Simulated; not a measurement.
System: TeO₂ (Pbca, No. 61). Method: PBEsol-D3(BJ) (plane waves, PAW).

Run with plane-wave cutoff 520 eV, 6×6×4 k mesh (along the axes of the cell as run), Fermi–Dirac smearing 0.01 eV, scalar-relativistic PAW data made under PBE.

On both sides of the equilibrium volume: at 14.130 Å³/atom the pressure is 1.08 GPa and the direct gap at Γ 2.007 eV; at 14.707 Å³/atom they are -0.89 GPa and 2.032 eV. The fitted bulk modulus is 48.7 GPa.

Task: Work out the volume deformation potential of this gap and its pressure coefficient, in two ways.

Result: a_V = dE_g/d ln V = (2.032 − 2.007)/ln(14.707/14.130) = 0.62 eV. Since dP = −B d ln V, dE_g/dP = −a_V/B = -13 meV/GPa. Straight from the pressures: (2.007 − 2.032)/(1.08 − (-0.89)) = -13 meV/GPa. At this level and over this range the gap at Γ narrows under pressure.

Spin–orbit coupling is not included.

Note: the volume lies 6 % below that of the published cell; the bulk modulus comes from volumes at which shape and atoms were relaxed.

The program is a first-principles code.
